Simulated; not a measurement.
## A computed series for SnS2: response to strain

Consider SnS₂ (space group P6_3mc, No. 186; a = 3.668 Å, c = 11.650 Å; a cell from a computed database, its experimental status unchecked; layered, stacked along the Cartesian z axis). Axes: x lies along a and z along c of the hexagonal cell.

Strains are applied to the cell and any free atomic positions relax; under biaxial strain the out-of-plane vector relaxes too.

The values are results of an electronic-structure code, PBE-D3(BJ), PAW, cutoff 420 eV, scalar-relativistic without spin-orbit coupling, earlier PAW set, not measurements.

Notes on the quantities. pressure: mean of the normal stresses, compression positive.

| case | pressure | shortest interatomic distance |
|---|---|---|
| base | 0.00 GPa | 2.582 Å |
| biaxial strain −4.23 %, plane normal [001], relaxed out of plane | 5.01 GPa | 2.542 Å |
| isotropic strain −5.18 % | 10.17 GPa | 2.519 Å |
| isotropic strain −4.62 % | 8.67 GPa | 2.526 Å |
| isotropic strain −0.99 % | … | 2.571 Å |
| uniaxial strain ε_zz = +0.44 % | -0.07 GPa | 2.583 Å |
| uniaxial strain ε_zz = +0.68 % | … | 2.583 Å |

Complete the table.


- isotropic strain −0.99 %, pressure: 1.40 GPa
- uniaxial strain ε_zz = +0.68 %, pressure: -0.11 GPa

Stability against distortions was not tested.
